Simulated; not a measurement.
```xyz
2
Lattice="1.8291 1.0560 2.9862 -1.8291 1.0560 2.9862 0.0000 -2.1120 2.9862" Properties=species:S:1:pos:R:3 pbc="T T T"
Cu     0.0000     0.0000     8.8821
Cl     0.0000     0.0000     2.1637
```

These are PBEsol, rigid bands (plane waves, PAW, scalar-relativistic) values and carry that method's errors. Condition of this run: hydrostatic pressure 5 GPa (the target of the relaxation). Geometry: cell and atoms relaxed with PBEsol, then loaded as said.

### Question
What conductivity effective mass do dilute electrons have at 300 K?

### Answer
0.24 mₑ.

### Question
And the band gap?

### Answer
0.70 eV at this level; semilocal functionals usually fall short of the measured gap.

Rigid bands, one relaxation time for all states, no polarons. Spin-orbit coupling is left out; where it splits the top of the valence band it changes the hole mass and lowers the gap. In zincblende CuCl this splitting is inverted by the Cu 3d states, with the twofold level on top.
